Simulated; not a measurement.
Consider this model of liquid or glassy (it is in mid-quench) Hf₁₈O₃₅H. The frame is taken from the quench, at a set temperature of 2392 K (mean kinetic temperature of the ramp that ends there 2796 K), run with the CHGNet potential and a short-range wall. O atoms were pushed apart under 1.9 Å during the dynamics, to hinder bonds among them. The volume is set by the preparation, not predicted. It is a model cell: composition and starting density were chosen by hand, and all elements were melted together. Formal charges leave 3 electrons over. Levels lie close to the Fermi energy in this frame, and no moments were tried. The stretch lasted under a few ps.

```yaml
crystal:
  lattice:
    - [8.84010, 0.00000, 0.00000]
    - [0.00000, 8.84010, 0.00000]
    - [0.00000, 0.00000, 8.84010]
  atoms:
    - { symbol: Hf, position: [0.33805, 0.18199, 0.32419] }
    - { symbol: Hf, position: [0.81128, 0.28529, 0.52263] }
    - { symbol: Hf, position: [0.37557, 0.40946, 0.98396] }
    - { symbol: Hf, position: [0.46016, 0.00146, 0.88271] }
    - { symbol: Hf, position: [0.85133, 0.62728, 0.29032] }
    - { symbol: Hf, position: [0.06897, 0.80164, 0.96352] }
    - { symbol: Hf, position: [0.73099, 0.28889, 0.19001] }
    - { symbol: Hf, position: [0.60426, 0.96412, 0.44794] }
    - { symbol: Hf, position: [0.23758, 0.56795, 0.31321] }
    - { symbol: Hf, position: [0.21150, 0.25898, 0.62641] }
    - { symbol: Hf, position: [0.51462, 0.78958, 0.17501] }
    - { symbol: Hf, position: [0.79414, 0.04488, 0.86479] }
    - { symbol: Hf, position: [0.69803, 0.66345, 0.93798] }
    - { symbol: Hf, position: [0.97672, 0.87330, 0.56683] }
    - { symbol: Hf, position: [0.48053, 0.56532, 0.64883] }
    - { symbol: Hf, position: [0.28382, 0.83692, 0.58764] }
    - { symbol: Hf, position: [0.08639, 0.25334, 0.97773] }
    - { symbol: Hf, position: [0.01418, 0.53730, 0.67810] }
    - { symbol: O, position: [0.31533, 0.17927, 0.92083] }
    - { symbol: O, position: [0.61609, 0.40086, 0.53443] }
    - { symbol: O, position: [0.16978, 0.04450, 0.64837] }
    - { symbol: O, position: [0.72172, 0.50008, 0.11554] }
    - { symbol: O, position: [0.06877, 0.66272, 0.18059] }
    - { symbol: O, position: [0.97788, 0.67663, 0.48593] }
    - { symbol: O, position: [0.17063, 0.77913, 0.77801] }
    - { symbol: O, position: [0.61580, 0.15904, 0.95107] }
    - { symbol: O, position: [0.46419, 0.01060, 0.26182] }
    - { symbol: O, position: [0.18947, 0.40326, 0.13765] }
    - { symbol: O, position: [0.86317, 0.00248, 0.45870] }
    - { symbol: O, position: [0.34747, 0.38413, 0.73635] }
    - { symbol: O, position: [0.40352, 0.59301, 0.15733] }
    - { symbol: O, position: [0.47392, 0.29243, 0.17403] }
    - { symbol: O, position: [0.26127, 0.59049, 0.59498] }
    - { symbol: O, position: [0.60180, 0.85446, 0.93430] }
    - { symbol: O, position: [0.03360, 0.33551, 0.53350] }
    - { symbol: O, position: [0.22992, 0.09747, 0.17432] }
    - { symbol: O, position: [0.12066, 0.44310, 0.84768] }
    - { symbol: O, position: [0.85871, 0.52883, 0.82583] }
    - { symbol: O, position: [0.30063, 0.39059, 0.44189] }
    - { symbol: O, position: [0.64724, 0.75976, 0.32067] }
    - { symbol: O, position: [0.86445, 0.38774, 0.31345] }
    - { symbol: O, position: [0.88464, 0.18974, 0.06298] }
    - { symbol: O, position: [0.68382, 0.98733, 0.68738] }
    - { symbol: O, position: [0.02054, 0.01482, 0.92582] }
    - { symbol: O, position: [0.35529, 0.77208, 0.37036] }
    - { symbol: O, position: [0.28250, 0.87212, 0.01218] }
    - { symbol: O, position: [0.87871, 0.21448, 0.73245] }
    - { symbol: O, position: [0.47815, 0.77743, 0.62736] }
    - { symbol: O, position: [0.69015, 0.16867, 0.38050] }
    - { symbol: O, position: [0.87904, 0.81019, 0.79198] }
    - { symbol: O, position: [0.40579, 0.09822, 0.52970] }
    - { symbol: O, position: [0.48666, 0.57673, 0.87833] }
    - { symbol: O, position: [0.80399, 0.79120, 0.11207] }
    - { symbol: H, position: [0.19972, 0.97454, 0.12384] }
```

Calculation: PBE, scalar-relativistic without spin-orbit coupling (plane waves to 420 eV, PAW). Sampling: the zone centre alone; Fermi-Dirac width 0.1 eV; no spin polarisation, though the count of electrons is odd. One k-point is coarse where levels lie close to the Fermi energy, as here: forces can move by some tenths of an eV/Å on a denser mesh.

Task: What static pressure (without the ions' kinetic part) does the frame have on this sampling and cutoff?

Result: 11.37 GPa

Task: Which atoms bear the largest forces, and how large is the r.m.s. force component?

Result: Hf11 (8.22 eV/Å along [-0.84, 0.29, -0.47]), O36 (8.18 eV/Å along [-0.79, -0.45, -0.41]), O40 (8.16 eV/Å along [0.56, -0.11, 0.82]), Hf7 (7.53 eV/Å along [-0.69, -0.39, -0.62]), Hf15 (7.41 eV/Å along [-0.06, -0.99, -0.15]), Hf13 (6.80 eV/Å along [0.81, -0.58, -0.12]), O48 (6.14 eV/Å along [0.91, 0.40, 0.14]), Hf14 (5.92 eV/Å along [-0.11, 0.49, 0.87]). The r.m.s. component is 2.24 eV/Å.
